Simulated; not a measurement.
Take Ti in the hcp (Mg type) structure (space group P6_3/mmc, No. 194; a = 2.940 Å, c = 4.654 Å; relaxed with 0.1 eV smearing) as the base. Axes: x lies along a and z along c of the hexagonal cell.

Computed with PBE, no SOC.

One change was made to it. Results:

| quantity | base | after |
|---|---|---|
| energy relative to the base (free energy F) | 0 meV/atom | +15 meV/atom |
| pressure (mean of the normal stresses, compression positive) | 0.0 GPa | -4.3 GPa |

**Question.** Name the change that was made.
(A) uniaxial strain ε_zz = +4.51 %
(B) strain tensor (xx, yy, zz, yz, xz, xy) = (−2.24, +0.50, +0.19, −0.45, +0.50, −0.34) %
(C) uniaxial strain ε_xx = +4.31 %

**Answer.** C, uniaxial strain ε_xx = +4.31 %. For comparison, the energy relative to the base in the other runs: strain tensor (xx, yy, zz, yz, xz, xy) = (−2.24, +0.50, +0.19, −0.45, +0.50, −0.34) % gives +3.9 meV/atom; uniaxial strain ε_zz = +4.51 % gives +19 meV/atom.

No phonon test of stability was made. All final runs are without spin polarisation.
